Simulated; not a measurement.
## F on the 1x1 (100) surface of monoclinic ZrO2 (cut with top plane 2 O), one in a 1x1 cell, started at the site 'over Zr at depth 1.1 Å'

Host crystal: monoclinic ZrO2, with a band gap (PBE, scalar-relativistic without spin-orbit coupling).

The numbers are results of r2SCAN, at the PBE geometry and the start's symmetry (plane waves to 500 eV, PAW), not measurements.

Set-up: 25 atoms, 9.4 Å thick at the start under the adsorbate (thin: gaps and levels are the slab's own); mesh 4x4x1; 0.01 eV smearing; dipole correction on; single point; no symmetry held, on the structure that PBE left; spin-polarised, ending with about 1.0 μB a cell, a value that depends on the mesh; orders that need a larger cell were not tried, no spin-orbit, no U, no dispersion correction. The slab shows no gap over 0.04 eV on its mesh. The program's check for a lower electronic state was not made. It is one chosen start, not shown to be the lowest state of the adsorbate.

```
Item                                                                                                                                              Value
--------------------------------------------------------------------------------------  ---------------------------------------------------------------
adsorption energy against ½ F2(g) at the same level                                                                                            -1.76 eV
change of the step from the bottom to the top vacuum level, against the clean slab                                                              1.32 eV
height of the binding atom over the mean of the host atoms within 0.3 Å of the top one                                                          0.444 Å
nearest host atoms of the binding atom                                                                           Zr at 1.92 Å, O at 2.77 Å, O at 2.82 Å
note                                                                                    in the relaxation the adsorbate left its starting site by 1.5 Å
```

A negative adsorption energy means that the adsorbate is more stable on the surface than in its reference.
